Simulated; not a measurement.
Band structure of LaP₂Pd₂ (I4/mmm, 5 atoms in the cell).

```
La(PPd)2
1.0
   -2.15175     2.15175     5.07452
    2.15175    -2.15175     5.07452
    2.15175     2.15175    -5.07452
La P Pd
1 2 2
Cartesian
  0.00000   0.00000   0.00000
  0.00000   0.00000   3.92626
  0.00000   0.00000   6.22278
  0.00000   2.15175   2.53726
  2.15175   0.00000   2.53726
```

Method: LDA (PW92), PAW files made with PBE (plane waves).

Settings: kpoints.mp_grid.grid = 8 8 8; hamiltonian.xc = lda; hamiltonian.pseudopotentials = {kind: paw} (the program's default PAW files); scf.occupations.method = gaussian; scf.occupations.width = 0.2 eV; kpoints.band_path.npoints = 8.

The starting cell comes from a database of computed structures (which also holds hypothetical and non-ambient phases and stackings), without a prior relaxation at this level. Its lattice was rescaled by a random factor within 2.5 % of one. Spin polarisation is off; with an odd number of electrons in the cell that forces a metal, and a magnetic state may lie lower.

Levels in eV from the Fermi level, bands 26 to 33:
| point | 26 | 27 | 28 | 29 | 30 | 31 | 32 | 33 |
|---|---|---|---|---|---|---|---|---|
| Γ | -1.86 | -1.19 | -0.87 | -0.53 | -0.53 | 1.69 | 1.84 | 1.92 |
| X | -2.06 | -2.03 | -1.04 | -0.74 | 0.93 | 1.55 | 1.79 | 1.85 |
| Y | -1.94 | -1.57 | -1.03 | -0.79 | 1.06 | 1.56 | 1.78 | 1.83 |
| S | -1.30 | -1.18 | -0.90 | 0.88 | 1.34 | 1.56 | 1.63 | 1.88 |
| Z | -1.29 | -1.19 | 0.43 | 0.78 | 1.56 | 1.64 | 1.64 | 1.91 |
| S1 | -1.30 | -1.18 | -0.90 | 0.88 | 1.34 | 1.56 | 1.63 | 1.88 |
| N | -2.21 | -1.43 | -0.05 | 0.51 | 0.77 | 1.66 | 1.91 | 1.94 |
| P | -2.09 | -2.09 | -0.85 | -0.85 | 0.61 | 1.70 | 1.70 | 1.85 |
| Y1 | -1.94 | -1.57 | -1.03 | -0.79 | 1.06 | 1.56 | 1.78 | 1.83 |

Bands cross the Fermi level along this path, so the cell is metallic at this level.

Keys are those of the program.
